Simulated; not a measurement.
Base system: LiNbO2 (space group P6_3/mmc, No. 194; a = 2.892 Å, c = 10.393 Å). Axes: x lies along a and z along c of the hexagonal cell.

Perturbation: the cell is compressed by 1.17 % along z with no lateral relaxation; the atoms relax in the strained cell.

Levels (PAW): PBEsol (420 eV, without spin-orbit coupling); r2SCAN (500 eV, no SOC); HSE06 (420 eV, no spin-orbit coupling).

One geometry, relaxed with PBEsol, under each level:

| level | band gap | lowest conduction level above the VBM at special points | pressure |
|---|---|---|---|
| PBEsol | 1.65 eV | Γ 1.65 eV; A 1.70 eV; K 2.09 eV; H 2.09 eV | 13.8 kbar |
| r2SCAN | 1.86 eV | Γ 1.86 eV; A 1.90 eV; K 2.26 eV; H 2.26 eV | 45.4 kbar |
| HSE06 | ? | ? | – |

Task: Give the withheld HSE06 results.

Result: 
- HSE06, band gap: 2.42 eV
- HSE06, lowest conduction level above the VBM at special points: Γ 2.42 eV; A 2.47 eV; K 2.76 eV

Single points use the geometry relaxed with PBEsol. Their cutoffs differ, which shifts pressures a little. Stability against distortions was not tested.
